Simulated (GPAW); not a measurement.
**Several settings converged on InSb (R3m, 2 atoms in the cell)**

```xyz
2
Lattice="0.0000 3.2303 3.2303 3.2303 0.0000 3.2303 3.2303 3.2303 0.0000" Properties=species:S:1:pos:R:3 pbc="T T T"
In     0.0289     0.0289     0.0289
Sb     1.6151     1.6151     1.6151
```

Base method: LDA (Perdew-Wang 92), GPAW PAW datasets LDA (gpaw-data 1.0.1) (plane waves; GPAW).

Base settings: mode = pw; ecut = 550 eV; xc = LDA; kpts = 3 3 3; mesh shift (steps) = 0 0 0; occupations.name = fermi-dirac; occupations.width = 0.01 eV; nbands = -6; convergence.forces = 0.001 eV/Å; convergence.bands = -4.

The count of work is k-points × plane waves × bands × iterations; it is no time. Core times come from one kind of shared machine, to one figure; runs under 30 s give none.

**Shifted k-point meshes**

In this ladder: kpts_shift = 0.5 0.5 0.5; nbands = -8; convergence.bands = default.

Only quantities that move along the ladder and can be compared are tabulated.

```csv
kpts,free energy less the last step's (meV/atom),pressure (GPa),largest difference of a force vector from the last step's (eV/Å),count of work / last,core time / last (rough)
2 2 2,70.57,-0.61,0.611,0.0071,–
4 4 4,2.59,-0.78,0.015,0.029,–
6 6 6,0.56,-0.77,0.014,0.071,–
8 8 8,0.21,-0.74,0.007,0.19,0.3
10 10 10,0.09,-0.74,0.002,0.32,0.3
14 14 14,0.00,-0.75,0.000,1.0,1
```

Coarsest kpts that holds the free energy within 1 meV/atom of the last step, with all finer ones: 6 6 6, at 0.071 of the last step's count of work; the step before is off by 2.6 meV/atom.

Coarsest kpts that holds the pressure within 0.1 GPa of the last step, with all finer ones: 4 4 4, at 0.029 of the last step's count of work; the step before is off by 0.14 GPa.

Coarsest kpts that holds the forces within 0.02 eV/Å of the last step, with all finer ones: 4 4 4, at 0.029 of the last step's count of work; the step before is off by 0.61 eV/Å.

**The k-point mesh at a smearing width of 0.3 eV**

In this ladder: occupations.width = 0.3 eV; nbands = -8; convergence.bands = default.

Only quantities that move along the ladder and can be compared are tabulated.

```tsv
kpts	free energy less the last step's (meV/atom)	pressure (GPa)	largest difference of a force vector from the last step's (eV/Å)	count of work / last	core time / last (rough)
3 3 3	209.56	1.27	0.026	0.013	–
5 5 5	19.27	-0.26	0.008	0.039	–
7 7 7	2.12	-0.47	0.001	0.080	0.1
10 10 10	0.07	-0.50	0.001	0.24	0.3
14 14 14	0.00	-0.50	0.000	0.59	0.7
17 17 17	0.00	-0.50	0.000	1.0	1
```

Coarsest kpts that holds the free energy within 0.5 meV/atom of the last step, with all finer ones: 10 10 10, at 0.24 of the last step's count of work and about 0.3 of the last step's time; the step before is off by 2.1 meV/atom.

Coarsest kpts that holds the pressure within 0.5 GPa of the last step, with all finer ones: 5 5 5, at 0.039 of the last step's count of work; the step before is off by 1.8 GPa.

Coarsest kpts that holds the forces within 0.005 eV/Å of the last step, with all finer ones: 7 7 7, at 0.080 of the last step's count of work and about 0.1 of the last step's time; the step before is off by 0.008 eV/Å.

**The setting conv density**

In this ladder: nbands = -8; convergence.forces = default; convergence.bands = default. Moved along: convergence.energy, convergence.eigenstates.

The mesh stays at the base's, so the ladder's end is converged at best in this setting alone.

Only quantities that move along the ladder and can be compared are tabulated.

| convergence.density | pressure (GPa) | largest difference of a force vector from the last step's (eV/Å) |
|---|---|---|
| 0.01 e/electron | -0.51 | 0.006 |
| 0.001 e/electron | 0.90 | 0.010 |
| 0.0001 e/electron | 0.89 | 0.007 |
| 1e-06 e/electron | 0.88 | 0.000 |
| 1e-07 e/electron | 0.88 | 0.000 |

Coarsest convergence.density that holds the pressure within 1 GPa of the last step, with all finer ones: 0.001 e/electron; the step before is off by 1.4 GPa.

Coarsest convergence.density that holds the forces within 0.005 eV/Å of the last step, with all finer ones: 1e-06 e/electron; the step before is off by 0.007 eV/Å.

On the base run: the starting cell has typed, rounded lattice constants, without a prior relaxation at this level. Its lattice was rescaled by up to half a per cent. One atom was moved a little off its site on purpose. The run gives no clean gap (levels at the Fermi energy touch, overlap or are partly filled at this smearing), which alone does not show that the compound is a metal. Without a gap this mesh is coarse (it stands for a supercell whose shortest vector is 14 Å).
